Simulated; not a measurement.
```xyz
24
Lattice="4.6025 0.0000 0.0000 0.0000 4.6025 0.0000 0.0000 0.0000 40.7897" Properties=species:S:1:pos:R:3 pbc="T T T"
Cd     0.0000     0.0000     0.0048
Te     2.3013     0.0000     1.6950
Cd     2.3013     2.3013     3.3862
Te     0.0000     2.3013     5.0753
Cd     0.0000     0.0000     6.7654
Te     2.3013     0.0000     8.4550
Cd     2.3013     2.3013    10.1445
Te     0.0000     2.3013    11.8346
Cd     0.0000     0.0000    13.5238
Te     2.3013     0.0000    15.2150
Cd     2.3013     2.3013    16.9052
Te     0.0000     2.3013    18.5958
Hg     0.0000     0.0000    20.3054
Te     2.3013     0.0000    22.0142
Hg     2.3013     2.3013    23.7207
Te     0.0000     2.3013    25.4319
Hg     0.0000     0.0000    27.1401
Te     2.3013     0.0000    28.8499
Hg     2.3013     2.3013    30.5596
Te     0.0000     2.3013    32.2678
Hg     0.0000     0.0000    33.9790
Te     2.3013     0.0000    35.6855
Hg     2.3013     2.3013    37.3943
Te     0.0000     2.3013    39.1040
```

Levels used, each named beside its values: PBE (plane waves to 420 eV, PAW); r2SCAN (plane waves to 500 eV, PAW); HSE06 (plane waves to 420 eV, PAW); HSE06 with spin-orbit coupling (plane waves to 420 eV, PAW). Geometries and values that name no level are of the first. Values not marked SOC have no spin–orbit coupling. Its k-point mesh 7×7×1, Fermi–Dirac width 0.01 eV. HSE06 ran on meshes of its own (4×4×1, 4×4×3); its edges and gaps are taken over the mesh and over extra points off it, mostly where PBE has its edges.

Problem. This cell holds two materials in layers. Name them, and give its gap and band alignment.

Solution. A (001) superlattice of 6 double layers of CdTe and 6 of HgTe (both in the zinc blende type), in-plane lattice that of InSb strained by -2 %; the cell holds Cd6Te12Hg6. Offsets are the edge of HgTe less that of CdTe.
```
Quantity                                                                                 Result
------------------------------------------------------------------------  ---------------------
strain of bulk CdTe held on this lattice, in plane and along the normal   -1.64 %, then +2.13 %
strain of bulk HgTe held on this lattice, in plane and along the normal   -2.14 %, then +2.79 %
PBE gap of the superlattice over the mesh and listed points off it                under 0.05 eV
HSE06 gap of the superlattice over the mesh and listed points off it                    0.31 eV
r2SCAN gap of the superlattice over the mesh and listed points off it             under 0.05 eV
HSE06+SOC gap of the superlattice over the mesh and listed points off it          under 0.05 eV
valence offset with the HSE06 line-up                                                  +0.54 eV
valence offset (HSE06+SOC)                                                             +0.54 eV
```
